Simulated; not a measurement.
**A computed series for Sn: response to strain**

The parent structure is Sn (space group I4_1/amd, No. 141; a = 5.886 Å, c = 3.184 Å). Axes: x, y, z lie along a, b, c of the conventional cell.

Strains are applied to the cell and any free atomic positions relax; under biaxial strain the out-of-plane vector relaxes too; under stress the whole cell relaxes. Under the 8 GPa tension the crystal leaves the β-Sn structure for another one (space group Cmmm, close to simple hexagonal), so that row isn't an elastic response of β-Sn.

Method: Kohn–Sham DFT with the r2SCAN functional, run with PAW and 500 eV plane waves, no spin-orbit coupling.

Notes on the quantities. energy relative to the base: free energy F; pressure: mean of the normal stresses, compression positive.

```json
[
 {"change": "base", "energy relative to the base": "0 meV/atom", "shortest interatomic distance": "3.049 Å", "pressure": "0.0 GPa"},
 {"change": "biaxial strain +0.64 %, plane normal [001], relaxed out of plane", "energy relative to the base": "+1.1 meV/atom", "shortest interatomic distance": "3.067 Å", "pressure": "___"},
 {"change": "isotropic strain −5.74 %", "energy relative to the base": "+173 meV/atom", "shortest interatomic distance": "2.874 Å", "pressure": "___"},
 {"change": "uniaxial strain ε_yy = +4.18 %", "energy relative to the base": "+13 meV/atom", "shortest interatomic distance": "3.106 Å", "pressure": "___"},
 {"change": "uniaxial strain ε_zz = +0.59 %", "energy relative to the base": "+0.1 meV/atom", "shortest interatomic distance": "3.050 Å", "pressure": "-0.3 GPa"},
 {"change": "uniaxial stress, 8 GPa tension along x", "energy relative to the base": "+89 meV/atom", "shortest interatomic distance": "3.212 Å", "pressure": "–"}
]
```

What belongs in the blanks?


- biaxial strain +0.64 %, plane normal [001], relaxed out of plane, pressure: -0.6 GPa
- isotropic strain −5.74 %, pressure: 14.8 GPa
- uniaxial strain ε_yy = +4.18 %, pressure: -2.0 GPa

A biaxial case was relaxed in a doubled cell and then solved in the primitive one. Without a gap, meshes like the base's 17×17×17 leave anisotropic stresses uncertain by several tenths of a GPa, and small strain energies with them. Beyond what the load breaks, stability against distortions was not tested.
